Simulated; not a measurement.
Electronic density of states of amorphous Zr₂₀O₄₃Al₂, density 5.33 g/cm³, on a 2×2×2 Γ-centred mesh with a Gaussian width of 0.1 eV; energies count from the Fermi level, whose place inside the gap is arbitrary. Cell and mesh are small, so fine structure isn't converged. All values below come from PBE, scalar-relativistic without spin-orbit coupling (plane waves to 420 eV, PAW). Sampling: a 2×2×2 Γ-centred mesh; Fermi-Dirac width 0.02 eV; no spin polarisation. At PBE the levels at the filled edge of the gap are localised (band-tail or defect states).

It comes from a melt-quench run on a machine-learned potential (CHGNet), relaxed afterwards by DFT. O atoms were pushed apart under 1.9 Å during the dynamics, to hinder bonds among them. The hot cell started wider than the set density and was brought back towards it in steps. It is the lowest in DFT energy of 2 quenches. It is a model cell: composition and starting density were chosen by hand, and all elements were melted together. No dispersion term was used. Its density started from a set value of 5.15 and ended at 5.33 g/cm³. Cooling (nominally 380 K/ps over its main leg) ran many orders faster than in experiment, which tends to leave more defects and strain. A cell of this size samples the disorder only roughly. The volume was free in the relaxation, at fixed shape. Stress components on the final sampling reach 1.1 GPa.

(E - EF (eV), states/(eV atom)): (-12.00, 0.00); (-11.90, 0.00); (-11.80, 0.00); (-11.70, 0.00); (-11.60, 0.00); (-11.50, 0.00); (-11.40, 0.00); (-11.30, 0.00); (-11.20, 0.00); (-11.10, 0.00); (-11.00, 0.00); (-10.90, 0.00); (-10.80, 0.00); (-10.70, 0.00); (-10.60, 0.00); (-10.50, 0.00); (-10.40, 0.00); (-10.30, 0.00); (-10.20, 0.00); (-10.10, 0.00); (-10.00, 0.00); (-9.90, 0.00); (-9.80, 0.00); (-9.70, 0.00); (-9.60, 0.00); (-9.50, 0.00); (-9.40, 0.00); (-9.30, 0.00); (-9.20, 0.00); (-9.10, 0.00); (-9.00, 0.00); (-8.90, 0.00); (-8.80, 0.00); (-8.70, 0.00); (-8.60, 0.00); (-8.50, 0.00); (-8.40, 0.00); (-8.30, 0.00); (-8.20, 0.00); (-8.10, 0.00); (-8.00, 0.00); (-7.90, 0.00); (-7.80, 0.00); (-7.70, 0.00); (-7.60, 0.00); (-7.50, 0.06); (-7.40, 0.16); (-7.30, 0.08); (-7.20, 0.01); (-7.10, 0.01); (-7.00, 0.08); (-6.90, 0.15); (-6.80, 0.06); (-6.70, 0.08); (-6.60, 0.28); (-6.50, 0.42); (-6.40, 0.52); (-6.30, 0.69); (-6.20, 0.75); (-6.10, 0.81); (-6.00, 0.84); (-5.90, 0.81); (-5.80, 0.82); (-5.70, 0.86); (-5.60, 0.84); (-5.50, 0.78); (-5.40, 0.82); (-5.30, 0.87); (-5.20, 0.85); (-5.10, 0.83); (-5.00, 0.80); (-4.90, 0.79); (-4.80, 0.79); (-4.70, 0.84); (-4.60, 0.86); (-4.50, 0.80); (-4.40, 0.82); (-4.30, 0.88); (-4.20, 0.86); (-4.10, 0.87); (-4.00, 0.89); (-3.90, 0.87); (-3.80, 0.86); (-3.70, 0.97); (-3.60, 1.00); (-3.50, 0.95); (-3.40, 0.94); (-3.30, 0.98); (-3.20, 0.92); (-3.10, 0.87); (-3.00, 0.85); (-2.90, 0.90); (-2.80, 0.88); (-2.70, 0.82); (-2.60, 0.83); (-2.50, 0.83); (-2.40, 0.80); (-2.30, 0.75); (-2.20, 0.73); (-2.10, 0.67); (-2.00, 0.60); (-1.90, 0.47); (-1.80, 0.26); (-1.70, 0.19); (-1.60, 0.10); (-1.50, 0.01); (-1.40, 0.00); (-1.30, 0.00); (-1.20, 0.00); (-1.10, 0.00); (-1.00, 0.00); (-0.90, 0.00); (-0.80, 0.00); (-0.70, 0.00); (-0.60, 0.00); (-0.50, 0.00); (-0.40, 0.00); (-0.30, 0.00); (-0.20, 0.00); (-0.10, 0.00); (0.00, 0.00); (0.10, 0.00); (0.20, 0.00); (0.30, 0.00); (0.40, 0.00); (0.50, 0.00); (0.60, 0.00); (0.70, 0.00); (0.80, 0.00); (0.90, 0.00); (1.00, 0.00); (1.10, 0.00); (1.20, 0.00); (1.30, 0.00); (1.40, 0.00); (1.50, 0.01); (1.60, 0.08); (1.70, 0.16); (1.80, 0.20); (1.90, 0.25); (2.00, 0.33); (2.10, 0.46); (2.20, 0.54); (2.30, 0.55); (2.40, 0.61); (2.50, 0.67); (2.60, 0.67); (2.70, 0.67); (2.80, 0.68); (2.90, 0.69); (3.00, 0.70); (3.10, 0.66); (3.20, 0.65); (3.30, 0.74); (3.40, 0.74); (3.50, 0.66)

The level gap on this mesh is 3.29 eV; the broadening fills part of it in the curve.
